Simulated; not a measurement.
## A computed series for BeSe: point defects

Start from a 16-atom supercell of BeSe in the zinc blende structure (space group F-43m, No. 216; a = 5.1778 Å) at its relaxed geometry.

One neutral defect a cell, atoms relaxed at fixed cell.

Calculations: plane-wave PAW DFT at the PBE level (unnamed code 420 eV), no spin-orbit coupling.

| change | largest displacement of a host atom from its site in the perfect cell | pressure |
|---|---|---|
| perfect supercell | – | 0.0 GPa |
| Se interstitial (started 2.24 Å from the nearest host atom), symmetric start | 0.27 Å | 10.4 GPa |
| Se vacancy, symmetric start | 0.04 Å | -2.7 GPa |
| Li interstitial (started 2.11 Å from the nearest host atom) | 0.10 Å | ? |
| Li interstitial (started 2.24 Å from the nearest host atom) | ? | 2.3 GPa |
| Sn on a Be site, symmetric start | 0.33 Å | 9.0 GPa |

Q: Complete the table.

A: 
- Li interstitial (started 2.11 Å from the nearest host atom), pressure: 1.7 GPa
- Li interstitial (started 2.24 Å from the nearest host atom), largest displacement of a host atom from its site in the perfect cell: 0.06 Å

In so small a cell the defect repeats every few ångströms: this is an ordered compound, not a dilute defect. The mesh was chosen for an insulator and is coarse for the gapless case. Defects with a symmetric start kept the site's symmetry and may sit on a saddle; the others started slightly shaken. Starting moments died away, wholly or in part, for Se interstitial (started 2.24 Å from the nearest host atom), Se vacancy, Li interstitial (started 2.11 Å from the nearest host atom) and Li interstitial (started 2.24 Å from the nearest host atom) and more; another magnetic solution may exist.
